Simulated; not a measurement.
PBE against PBEsol: ZrO2

Take ZrO$_{2}$ in the fluorite structure (space group Fm-3m, No. 225; a = 5.116 Å) as the base.

(Cell as relaxed with PBE.)

Levels (PAW): PBE (420 eV, scalar-relativistic without spin-orbit coupling); PBEsol (420 eV, no SOC).

Each level relaxes its own structure.

| quantity | PBE | PBEsol |
|---|---|---|
| volume per atom | 11.16 Å³ | ___ |
| lattice parameter a | 5.116 Å | ___ |
| band gap | 3.32 eV | ___ |
| gap character | indirect, X → Γ | ___ |
| electron mass (degenerate bands, along [100]) | 0.51, 2.1 mₑ | ___ |

Problem. What does PBEsol give?

Solution. 
- volume per atom, PBEsol: 10.82 Å³
- lattice parameter a, PBEsol: 5.064 Å
- band gap, PBEsol: 3.33 eV
- gap character, PBEsol: indirect, X → Γ
- electron mass (degenerate bands, along [100]), PBEsol: 0.46, 2.0 mₑ

PBE's volume per atom lies 0.34 Å³ above PBEsol's (3.1 %); PBE's lattice parameter a lies 0.052 Å above PBEsol's (1.0 %); PBE's band gap lies 0.01 eV below PBEsol's; the two agree on the gap character. Neither level is exact; PBEsol is the comparison here, not a measurement.

Masses are band curvatures over ±0.01 Å⁻¹ around the edge. No phonon test of stability was made. This is not the structure that ZrO2 has at room temperature and ambient pressure.
